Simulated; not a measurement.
## (SrTiO3)8/(NaTaO3)1 cubic perovskite (001) superlattice on NaTaO3 (NaTaO3 held in this type, which need not be the stable form; untilted, as the cell's symmetry holds it, where a distortion can lie lower; ending in P4mm with a mean c/a of 0.99, so no longer cubic)

A (001) superlattice of 8 unit cells of SrTiO3 and 1 of NaTaO3 (both in the cubic perovskite type), in-plane lattice that of NaTaO3; the cell holds Sr8O27Ti8Na1Ta1 (NaTaO3 held in this type, which need not be the stable form; untilted, as the cell's symmetry holds it, where a distortion can lie lower; ending in P4mm with a mean c/a of 0.99, so no longer cubic).

These are PBE (plane waves to 420 eV, PAW) values and carry that method's errors. Spin–orbit coupling is left out; the runs are not spin-polarised. Its k-point mesh 9×9×1, Fermi–Dirac width 0.05 eV.

```
Property                                                                                  Result
-------------------------------------------------------------------------  ---------------------
period                                                                                   35.46 Å
in-plane lattice vector                                                                  3.977 Å
strain of bulk SrTiO3 held on this lattice, in plane and along the normal  +1.03 %, then -0.63 %
```

```yaml
crystal:
  lattice:
    - [3.97704, 0.00000, 0.00000]
    - [0.00000, 3.97704, 0.00000]
    - [0.00000, 0.00000, 35.46302]
  atoms:
    - { symbol: Sr, position: [0.00000, 0.00000, 0.00324] }
    - { symbol: O, position: [0.50000, 0.50000, 0.99911] }
    - { symbol: Ti, position: [0.50000, 0.50000, 0.05716] }
    - { symbol: O, position: [0.50000, 0.00000, 0.05472] }
    - { symbol: O, position: [0.00000, 0.50000, 0.05472] }
    - { symbol: Sr, position: [0.00000, 0.00000, 0.11289] }
    - { symbol: O, position: [0.50000, 0.50000, 0.11001] }
    - { symbol: Ti, position: [0.50000, 0.50000, 0.16823] }
    - { symbol: O, position: [0.50000, 0.00000, 0.16552] }
    - { symbol: O, position: [0.00000, 0.50000, 0.16552] }
    - { symbol: Sr, position: [0.00000, 0.00000, 0.22357] }
    - { symbol: O, position: [0.50000, 0.50000, 0.22093] }
    - { symbol: Ti, position: [0.50000, 0.50000, 0.27917] }
    - { symbol: O, position: [0.50000, 0.00000, 0.27642] }
    - { symbol: O, position: [0.00000, 0.50000, 0.27642] }
    - { symbol: Sr, position: [0.00000, 0.00000, 0.33444] }
    - { symbol: O, position: [0.50000, 0.50000, 0.33184] }
    - { symbol: Ti, position: [0.50000, 0.50000, 0.39008] }
    - { symbol: O, position: [0.50000, 0.00000, 0.38732] }
    - { symbol: O, position: [0.00000, 0.50000, 0.38732] }
    - { symbol: Sr, position: [0.00000, 0.00000, 0.44535] }
    - { symbol: O, position: [0.50000, 0.50000, 0.44275] }
    - { symbol: Ti, position: [0.50000, 0.50000, 0.50099] }
    - { symbol: O, position: [0.50000, 0.00000, 0.49823] }
    - { symbol: O, position: [0.00000, 0.50000, 0.49823] }
    - { symbol: Sr, position: [0.00000, 0.00000, 0.55627] }
    - { symbol: O, position: [0.50000, 0.50000, 0.55366] }
    - { symbol: Ti, position: [0.50000, 0.50000, 0.61188] }
    - { symbol: O, position: [0.50000, 0.00000, 0.60912] }
    - { symbol: O, position: [0.00000, 0.50000, 0.60912] }
    - { symbol: Sr, position: [0.00000, 0.00000, 0.66725] }
    - { symbol: O, position: [0.50000, 0.50000, 0.66457] }
    - { symbol: Ti, position: [0.50000, 0.50000, 0.72264] }
    - { symbol: O, position: [0.50000, 0.00000, 0.71992] }
    - { symbol: O, position: [0.00000, 0.50000, 0.71992] }
    - { symbol: Sr, position: [0.00000, 0.00000, 0.77851] }
    - { symbol: O, position: [0.50000, 0.50000, 0.77546] }
    - { symbol: Ti, position: [0.50000, 0.50000, 0.83274] }
    - { symbol: O, position: [0.50000, 0.00000, 0.82998] }
    - { symbol: O, position: [0.00000, 0.50000, 0.82998] }
    - { symbol: Na, position: [0.00000, 0.00000, 0.87869] }
    - { symbol: O, position: [0.50000, 0.50000, 0.88749] }
    - { symbol: Ta, position: [0.50000, 0.50000, 0.94212] }
    - { symbol: O, position: [0.50000, 0.00000, 0.94517] }
    - { symbol: O, position: [0.00000, 0.50000, 0.94517] }
```
